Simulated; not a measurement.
FePt, response to strain

Consider FePt (space group P4/mmm, No. 123; ferromagnetic; relaxed with 0.1 eV smearing).

```xyz
2
Lattice="2.7348 0.0000 0.0000 0.0000 2.7348 0.0000 0.0000 0.0000 3.7222" Properties=species:S:1:pos:R:3 pbc="T T T"
Fe     1.3674     1.3674     1.8611
Pt     0.0000     0.0000     0.0000
```

Cartesian axes are those of the cell as printed.

Strains are applied to the cell and any free atomic positions relax; under biaxial strain the out-of-plane vector relaxes too.

The values are results of Kohn–Sham DFT with the r2SCAN functional, run with PAW and 500 eV plane waves, scalar-relativistic without spin-orbit coupling, not measurements.

Candidates:
(a) biaxial strain +1.63 %, plane normal [001], relaxed out of plane
(b) biaxial strain +3.12 %, plane normal [001], relaxed out of plane
(c) biaxial strain +0.26 %, plane normal [001], relaxed out of plane

Notes on the quantities. in-plane stress: mean in-plane stress (compression positive).

Task: Order them by in-plane stress, highest first.

Result: (c) biaxial strain +0.26 %, plane normal [001], relaxed out of plane (-0.7 GPa), (a) biaxial strain +1.63 %, plane normal [001], relaxed out of plane (-4.4 GPa), (b) biaxial strain +3.12 %, plane normal [001], relaxed out of plane (-8.1 GPa)

The magnetic state is the one reached from the starting moments; the real material's order can differ, and small cells can't hold many antiferromagnetic ones. Whether these cells are dynamically stable was not tested.
